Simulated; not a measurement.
Start from Ge in the diamond structure (space group Fd-3m, No. 227; a = 5.674 Å).

The other end (x = 1) is Si in the diamond structure (space group Fd-3m, No. 227): 20.17 Å³/atom, gap 0.78 eV.

Method: r2SCAN (PAW, no spin-orbit coupling).

Base values:

* **Gap character**: direct at Γ
* **Valence-band top at Γ**: 0.00, 0.00, 0.00 eV
* **Band gap**: 0.36 eV
* **Shortest interatomic distance**: 2.457 Å

Perturbation: Si replaces 62.5 % of the Ge, ordered in a cell of 8 atoms (starting symmetry Cm) and fully relaxed.

Tabulated Pauling electronegativity and covalent radius: Ge 2.01, 1.20 Å; Si 1.90, 1.11 Å.

Starting cell:

```
CELL_PARAMETERS angstrom
      0.00000    -2.76641    -2.76641
     -2.76641    -2.76641     5.53282
     -5.53282     2.76641    -2.76641
ATOMIC_POSITIONS crystal
  Si 0.87500 0.75000 0.62500
  Ge 0.37500 0.75000 0.12500
  Si 0.62500 0.25000 0.87500
  Ge 0.12500 0.25000 0.37500
  Ge 0.31250 0.62500 0.43750
  Si 0.81250 0.62500 0.93750
  Si 0.06250 0.12500 0.68750
  Si 0.56250 0.12500 0.18750
```

Estimate the effect on the gap character, valence-band top at Γ, band gap and shortest interatomic distance.

The gap character (in this cell's own zone, which can be folded) goes from direct at Γ to indirect, Γ → k = (0.444, 0.444, -0.200), a point of the 9 × 9 × 5 mesh, in the reciprocal basis of the relaxed cell (set differently from the starting cell) with vectors (6.472, -1.953, 0), (6.472, 1.953, 0) and (-1.175, 0, 6.657) Å; the valence-band top at Γ (three highest levels, from the VBM) goes from 0.00, 0.00, 0.00 eV to 0.00, -0.01, -0.02 eV; the band gap goes up by 0.40 eV to 0.76 eV; the shortest interatomic distance decreases by 0.109 Å, from 2.457 Å to 2.348 Å.

Each cell is one ordered arrangement of few atoms, which overstates ordering effects compared with a random alloy. No phonon test of stability was made. The real Ge has an indirect gap at ambient pressure; r2SCAN orders its close-lying valleys differently. Labels are those of the standard path for the cell's own space group.
